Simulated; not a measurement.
## AlAs: P on a As site, symmetric start

The parent structure is a 16-atom supercell of AlAs in the zinc blende structure (space group F-43m, No. 216; a = 5.6780 Å) at its relaxed geometry.

The change: a neutral P on a As site, symmetric start, atoms relaxed at fixed cell.

Level of theory: plane-wave PAW DFT at the r2SCAN level (unnamed code 500 eV), no spin-orbit coupling. Γ-centred 4×4×4 mesh, Fermi–Dirac width 0.01 eV.

The pressure goes from zero to -1.0 GPa and the energy gained by relaxation is 0.05 eV. The largest displacement of a host atom from its site in the perfect cell comes out as 0.04 Å and the mean distance from the defect site to its nearest host atoms falls by 0.04 Å to 2.42 Å.

Cost of the whole job for the changed cell (relaxation, final SCF and bands): about 7 core-minutes (a rough figure).

Other magnetic orders, which the real material may have, were not ruled out. The cell is small, so the values are those of an ordered compound at a high defect concentration; dilute-limit values will differ. The defect started on the symmetric site and kept its symmetry, so it may sit on a saddle. Starting moments died away, wholly or in part, for P on a As site; another magnetic solution may exist. The defect cell is spin-polarised and ends with 0.0 μB.
